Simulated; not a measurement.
Several settings converged on Be2Ag (R3m, 6 atoms in the cell)

```yaml
crystal:
  lattice:
    - [0.00000, 3.18048, 3.18048]
    - [3.18048, 0.00000, 3.18048]
    - [3.18048, 3.18048, 0.00000]
  atoms:
    - { symbol: Be, position: [0.62500, 0.62500, 0.12500] }
    - { symbol: Be, position: [0.62500, 0.12500, 0.62500] }
    - { symbol: Be, position: [0.62954, 0.62954, 0.62954] }
    - { symbol: Be, position: [0.12500, 0.62500, 0.62500] }
    - { symbol: Ag, position: [0.25000, 0.25000, 0.25000] }
    - { symbol: Ag, position: [0.00000, 0.00000, 0.00000] }
```

Base method: LDA (PW92), default PAW files made with PBE (plane waves).

Base settings: basis.ecutwfc = 420 eV; kpoints.mp_grid.grid = 9 9 9; hamiltonian.xc = lda; hamiltonian.pseudopotentials = {kind: paw} (the program's default PAW files); scf.occupations.method = fermi_dirac; scf.occupations.width = 0.1 eV.

The count of work is k-points × plane waves × bands × iterations; it is no time. Core times come from one kind of shared machine, to one figure; runs under 30 s give none.

**The width of Fermi-Dirac smearing**

In this ladder: kpoints.mp_grid.grid = 15 15 15.

Narrow widths need finer meshes than wide ones, so the last steps can hold mesh noise.

Only quantities that move along the ladder and can be compared are tabulated; pressure and forces are left out, as mesh noise rules them at narrow widths.

| scf.occupations.width | free energy less the last step's (meV/atom) | energy extrapolated to zero width less the last step's (meV/atom) | core time / last (rough) |
|---|---|---|---|
| 1 eV | -324.57 | 53.30 | 1 |
| 0.5 eV | -69.26 | 5.15 | 0.9 |
| 0.3 eV | -22.91 | 1.40 | 1 |
| 0.2 eV | -9.44 | 0.40 | 1 |
| 0.1 eV | -1.83 | 0.05 | 0.7 |
| 0.05 eV | 0.00 | 0.00 | 1 |

Widest scf.occupations.width that holds the energy extrapolated to zero width within 1 meV/atom of the last step, with all finer ones: 0.2 eV; the step before is off by 1.4 meV/atom.

Widest scf.occupations.width that holds the free energy within 5 meV/atom of the last step, with all finer ones: 0.1 eV; the step before is off by 9.4 meV/atom.

The extrapolation to zero width removes most of the smearing's effect on the energy.

**The width of Methfessel-Paxton smearing**

In this ladder: kpoints.mp_grid.grid = 15 15 15; scf.occupations.method = methfessel_paxton.

Narrow widths need finer meshes than wide ones, so the last steps can hold mesh noise.

Only quantities that move along the ladder and can be compared are tabulated; pressure and forces are left out, as mesh noise rules them at narrow widths.

```csv
scf.occupations.width,free energy less the last step's (meV/atom)
1 eV,3.51
0.5 eV,0.37
0.3 eV,0.12
0.2 eV,0.14
0.1 eV,0.06
0.05 eV,0.00
```

Widest scf.occupations.width that holds the free energy within 0.5 meV/atom of the last step, with all finer ones: 0.5 eV; the step before is off by 3.5 meV/atom.

**The mesh under tetrahedron occupations**

In this ladder: scf.occupations.method = tetrahedron; scf.occupations.width = default.

Only quantities that move along the ladder and can be compared are tabulated.

```tsv
kpoints.mp_grid.grid	free energy less the last step's (meV/atom)	pressure (GPa)	largest difference of a force vector from the last step's (eV/Å)	count of work / last	core time / last (rough)
4 4 4	15.33	-5.85	0.028	0.015	–
5 5 5	5.78	-5.71	0.006	0.021	–
6 6 6	1.17	-5.89	0.018	0.036	–
7 7 7	-0.61	-5.95	0.002	0.049	–
9 9 9	0.52	-5.85	0.002	0.095	–
11 11 11	0.31	-5.84	0.001	0.16	–
14 14 14	0.06	-5.83	0.004	0.32	0.2
17 17 17	0.00	-5.83	0.000	0.55	0.3
21 21 21	0.00	-5.82	0.000	1.0	1
```

Coarsest kpoints.mp_grid.grid that holds the free energy within 1 meV/atom of the last step, with all finer ones: 7 7 7, at 0.049 of the last step's count of work; the step before is off by 1.2 meV/atom.

State of the pressure at the end of the ladder: settled to within about 0.02 GPa over the last two steps.

Coarsest kpoints.mp_grid.grid that holds the forces within 0.01 eV/Å of the last step, with all finer ones: 7 7 7, at 0.049 of the last step's count of work; the step before is off by 0.018 eV/Å.

On the base run: the starting cell comes from a database of computed structures (which also holds hypothetical and non-ambient phases and stackings), without a prior relaxation at this level. Its lattice was rescaled by up to half a per cent. One atom was moved a little off its site on purpose. In the base run, with a pressure of about -6 GPa the cell is away from its equilibrium volume at this level. The program's pressure includes its estimate of the finite-basis (Pulay) stress.

Left out of this page: 4 runs of the series outside the window shown, repeating another row's setting, or not comparable.

Keys are those of the program.
